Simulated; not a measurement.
Start from Fe2O3 in the corundum structure (space group R-3c, No. 167; a = 4.772 Å, c = 13.311 Å (hexagonal axes); ferromagnetic and low-spin, about 0.9 μB on each Fe). Axes: x lies along a and z along c of the hexagonal cell.

Method: PBE (PAW, scalar-relativistic without spin-orbit coupling).

Before the change:

```
Quantity    Value
--------  -------
Pressure  0.0 GPa
```

The change: uniaxial strain ε_zz = +1.46 %, all other strain components held at zero; the atoms relax in the strained cell.

What does the calculation give for the pressure after the change?

The pressure (mean of the normal stresses, compression positive) goes from zero to -3.7 GPa.

How does this affect the energy relative to the base?

The energy grows by 2.2 meV/atom.

No phonon test of stability was made. No Hubbard U is applied and only this low-spin ferromagnetic state was followed. Real Fe2O3 in this structure (hematite) is a high-spin antiferromagnetic insulator with a larger cell, so the response to strain here is that of the low-spin state, not of real hematite.
